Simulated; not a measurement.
Starting structure for Cu on the 1x1 (111) surface of fcc Al, one in a 1x1 cell, started at the site 'bridge Al-Al (span 2.9 Å)'.

```yaml
crystal:
  lattice:
    - [2.85810, 0.00000, 0.00000]
    - [-1.42905, 2.47518, 0.00000]
    - [0.00000, 0.00000, 26.50000]
  atoms:
    - { symbol: Al, position: [0.33333, 0.66667, 0.36842] }
    - { symbol: Al, position: [0.66667, 0.33333, 0.45674] }
    - { symbol: Al, position: [0.00000, 0.00000, 0.54326] }
    - { symbol: Al, position: [0.33333, 0.66667, 0.63158] }
    - { symbol: Cu, position: [0.33333, 0.16667, 0.71309] }
```

Calculation: PBE (plane waves to 420 eV, PAW).

Slab: 5 atoms, 7.0 Å thick at the start under the adsorbate (thin: gaps and levels are the slab's own); k 12x12x1, smearing 0.1 eV, dipole-corrected; 2 atoms held, the rest relaxed; start symmetry kept, larger cells not searched; no spin, no spin-orbit, no U, no dispersion correction. Held atoms (counted from 1): 1, 2.

Q: Which atoms move most when this structure relaxes, how far, and what energy is gained?

A: the energy falls by 0.15 eV. At the end it is bonded to 3 Al. In PBE it is, or lies within 0.03 eV of, the lowest of the starts that converged. Moves over a fifth of the largest (Å, atoms counted from 1):

```
atom    Δx    Δy     Δz
----  ----  ----  -----
Cu5   0.71  0.41  -0.27
```

Path of the relaxation:

| step | E − E_final (eV) | largest force component (eV/Å) |
|---|---|---|
| 1 | 0.146 | 0.363 |
| 2 | 0.125 | 0.204 |
| 3 | 0.106 | 0.114 |
| 4 | 0.066 | 0.195 |
| 5 | 0.015 | 0.146 |
| 6 | 0.000 | 0.014 |
| 7 | 0.000 | 0.014 |
| 8 | 0.000 | 0.002 |
